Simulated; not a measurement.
Starting structure for CH3 on the 1x1 (100) surface of monoclinic HfO2 (cut with top plane 2 O), one in a 1x1 cell, started at the site 'bridge O-O (span 5.2 Å)'.

Host crystal: monoclinic HfO2, with a band gap (PBE, scalar-relativistic without spin-orbit coupling).

```
CELL_PARAMETERS angstrom
      5.21201     0.00000     0.00000
      0.00000     5.35246     0.00000
      0.00000     0.00000    28.50000
ATOMIC_POSITIONS crystal
  O  0.18629 0.86339 0.33630
  O  0.31371 0.36339 0.33630
  Hf 0.07292 0.16028 0.37287
  Hf 0.42708 0.66028 0.37287
  O  0.73895 0.90072 0.39944
  O  0.76105 0.40072 0.39944
  O  0.24321 0.43921 0.42373
  O  0.25679 0.93921 0.42373
  Hf 0.55357 0.17504 0.45058
  Hf 0.94643 0.67504 0.45058
  O  0.66702 0.50181 0.48738
  O  0.83298 0.00181 0.48738
  O  0.16702 0.67450 0.51262
  O  0.33298 0.17450 0.51262
  Hf 0.05357 0.00128 0.54942
  Hf 0.44643 0.50128 0.54942
  O  0.74321 0.73711 0.57627
  O  0.75679 0.23711 0.57627
  O  0.23895 0.27559 0.60056
  O  0.26105 0.77559 0.60056
  Hf 0.57292 0.01603 0.62713
  Hf 0.92708 0.51603 0.62713
  O  0.68629 0.31293 0.66370
  O  0.81371 0.81293 0.66370
  C  0.18629 0.31293 0.69318
  H  0.38391 0.31293 0.70616
  H  0.08748 0.47958 0.70616
  H  0.08748 0.14627 0.70616
```

All values below come from PBE (plane waves to 420 eV, PAW).

Model: 28-atom slab, 9.3 Å thick at the start under the adsorbate (thin: gaps and levels are the slab's own), 4x4x1 mesh, Fermi-Dirac 0.01 eV, dipole correction, 12 atoms held, the rest relaxed; no symmetry held; spin-polarised, no spin-orbit, no U, no dispersion correction. Held atoms (counted from 1): 1, 2, 3, 4, 5, 6, 7, 8, 9, 10, 11, 12.

### Question
Which atoms move most when this structure relaxes, how far, and what energy is gained?

### Answer
the energy falls by 0.75 eV. The run ends with a moment of 1.0 μB a cell. At the end it is bonded to Hf. In PBE it is, or lies within 0.03 eV of, the lowest of the starts that converged. Moves over a fifth of the largest (Å, atoms counted from 1):

| atom | Δx | Δy | Δz |
|---|---|---|---|
| H27 | 0.12 | 0.99 | 0.68 |
| C25 | -0.03 | 0.95 | 0.62 |
| H28 | -0.07 | 0.93 | 0.50 |
| H26 | -0.04 | 0.87 | -0.13 |

Path of the relaxation:

```json
[
 {"step": "1", "E − E_final (eV)": "0.748", "largest force component (eV/Å)": "2.550"},
 {"step": "3", "E − E_final (eV)": "0.212", "largest force component (eV/Å)": "0.818"},
 {"step": "6", "E − E_final (eV)": "0.050", "largest force component (eV/Å)": "0.444"},
 {"step": "8", "E − E_final (eV)": "0.014", "largest force component (eV/Å)": "0.214"},
 {"step": "11", "E − E_final (eV)": "0.003", "largest force component (eV/Å)": "0.061"},
 {"step": "13", "E − E_final (eV)": "0.001", "largest force component (eV/Å)": "0.043"},
 {"step": "16", "E − E_final (eV)": "0.000", "largest force component (eV/Å)": "0.049"},
 {"step": "18", "E − E_final (eV)": "0.000", "largest force component (eV/Å)": "0.012"}
]
```
